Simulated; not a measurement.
Take K2Sn2O3 (space group R-3m, No. 166; a = 6.022 Å, c = 14.089 Å (hexagonal axes)) as the base.

Computed with PBEsol (PAW, without spin-orbit coupling).

Base values:

The gap between the host's bands is 0.98 eV and the gap character is direct at Γ.

The change: electron doping at 7.0×10^21 cm⁻³ (1.03 per cell), with a uniform compensating background at fixed cell and a 300 K Fermi–Dirac width.

Task: What happens to the gap between the host's bands, Fermi level from band edge, gap character and largest internal atomic displacement?

Result: The gap between the host's bands falls by 0.167 eV (0.98 eV → 0.82 eV); the Fermi level relative to the doped band's edge (positive inside the band; to 0.05 eV) comes out as +0.85 eV; the gap character stays direct at Γ; the largest internal atomic displacement amounts to 0.101 Å.

Carriers are added with a uniform compensating background; total energy and stress of such cells depend on the potential's zero and are not compared; many-body gap narrowing is missing at this level. Stability against distortions was not tested.
